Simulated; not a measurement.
Amorphous Ga₅Sb₄₅

The cell was made by melting and quenching with the CHGNet potential and then relaxed with DFT. The hot cell started wider than the set density and was brought back towards it in steps. It is the lowest in DFT energy of 3 quenches. It is a model cell: composition and starting density were chosen by hand, and all elements were melted together. The geometry includes D3(BJ) dispersion.

All values below come from PBE-D3(BJ), scalar-relativistic without spin-orbit coupling (plane waves to 420 eV, PAW). Geometry, pressure, stress and energy are those of the PBE run. Its sampling: a 2×2×2 Γ-centred mesh; Fermi-Dirac width 0.05 eV; no spin polarisation. The levels at the Fermi energy are partly filled. A closed spacing in one fast-quenched cell at PBE doesn't show the material to be a metal.

- Number of atoms in the cell: 50
- Density (volume relaxed, with D3(BJ)): 7.11 g/cm^3
- Volume per atom: 27.24 Å³
- Pressure on a 2×2×2 Γ-centred mesh: 0.87 GPa
- Largest force and stress component on that mesh (the relaxation ran on one k-point at (1/4, 1/4, 1/4)): 0.44 eV/Å and 1.4 GPa
- Gap on a 2×2×2 Γ-centred mesh (PBE): within the smearing (under twice its width)

Neighbours within Ga-Ga 2.93 Å, Ga-Sb 3.13 Å, Sb-Sb 3.38 Å count as bonded.

```
Quantity                                                           Value
-----------------------  -----------------------------------------------
Mean coordination of Ga    5.20 (2 with 4, 1 with 5, 1 with 6, 1 with 7)
Mean coordination of Sb  5.87 (1 with 4, 10 with 5, 28 with 6, 6 with 7)
Mean Sb-Sb bond                    3.115 Å (spread 0.119 Å, 121 counted)
Mean Ga-Sb bond                     2.865 Å (spread 0.106 Å, 22 counted)
```

Its density started from a set value of 6.35 g/cm³. The simulated quench (nominally 53 K/ps over its main leg) is rapid and tends to freeze in more defects than a deposited or slowly cooled glass has. One small periodic cell is one sample of the glass; other quenches scatter about these values. Volume and shape were free in the relaxation. Stress components on the final sampling reach 1.4 GPa. On a 2×2×2 Γ-centred mesh force components of up to 0.44 eV/Å stay, since the relaxation ran on one k-point at (1/4, 1/4, 1/4).
